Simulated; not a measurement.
Starting structure for a constructed model of the (0001) surface of hcp Ru, a pseudomorphic layer of Ir in the host's stacking (bottom of the slab: a bare face, its two planes held).

```xyz
7
Lattice="2.7214 0.0000 0.0000 -1.3607 2.3568 0.0000 0.0000 0.0000 29.5000" Properties=species:S:1:pos:R:3 pbc="T T T"
Ru     1.3607     0.7856     8.1117
Ru     0.0000     1.5712    10.2583
Ru     1.3607     0.7856    12.4048
Ru     0.0000     1.5712    14.5513
Ru     1.3607     0.7856    16.6978
Ru     0.0000     1.5712    18.8444
Ir     1.3607     0.7856    21.3883
```

These are PBE (plane waves to 420 eV, PAW) values and carry that method's errors.

Model: 7-atom slab, 13.3 Å thick at the start with caps and adatoms (thin: gaps and levels are the slab's own), 16x16x1 mesh, Fermi-Dirac 0.1 eV, dipole correction, 2 atoms held, the rest relaxed; held to the start's symmetry, so lower structures may exist; no spin, no spin-orbit, no U. Held atoms (counted from 1): 1, 2.

Problem. Which atoms move most when this structure relaxes, how far, and what energy is gained?

Solution. the energy falls by 0.49 eV. In PBE it is, or lies within 0.01 eV a 1x1 cell of, the lowest of the 2 structures of its composition computed so far; subsurface sites and larger cells were not tried. Moves over a fifth of the largest (Å, atoms counted from 1):

| atom | Δx | Δy | Δz |
|---|---|---|---|
| Ir7 | 0.00 | 0.00 | -0.42 |

Path of the relaxation:

```csv
step,E − E_final (eV),largest force component (eV/Å)
1,0.488,1.753
2,0.079,0.952
3,0.024,0.723
4,0.000,0.042
5,0.000,0.043
6,0.000,0.016
```
